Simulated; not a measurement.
InAs in the zinc blende type, held in plane at the (001) lattices named and relaxed along the normal at PBE; compressive side. Left out are strains over 5 %, unequal in-plane strains and gaps under 0.1 eV.

Values marked by level come from PBE (plane waves to 420 eV, PAW); HSE06 (plane waves to 420 eV, PAW). Geometries and values that name no level are of the first. No spin–orbit coupling; with elements this heavy it can move edges by tenths of an eV. HSE06 ran on meshes of its own (5×5×3); its edges and gaps are taken over the mesh and over extra points off it, mostly where PBE has its edges.

| in-plane lattice of | in-plane strain (%) | HSE06 gap (eV) |
|---|---|---|
| AlAs +3 % | -4.620 | 0.18 |
| GaAs +3 % | -4.320 | 0.18 |
| InP | -3.660 | 0.18 |
| InAs -3 % | -2.940 | 0.18 |
| InP +1 % | -2.700 | 0.18 |
| GaSb -3 % | -2.450 | 0.18 |
| InAs -2 % | -1.940 | 0.17 |
| GaSb -2 % | -1.450 | 0.16 |
| InAs -1 % | -0.9400 | 0.16 |
| InP +3 % | -0.7700 | 0.15 |

Does y = a + b x describe these rows, with x the second column and y the third?

No. The gap stays at 0.18 eV from -4.620 to -2.450 % and then falls to 0.15 eV at -0.7700 %. The whole change is small, but no straight line gives both the flat part and the fall, even within the rounding.
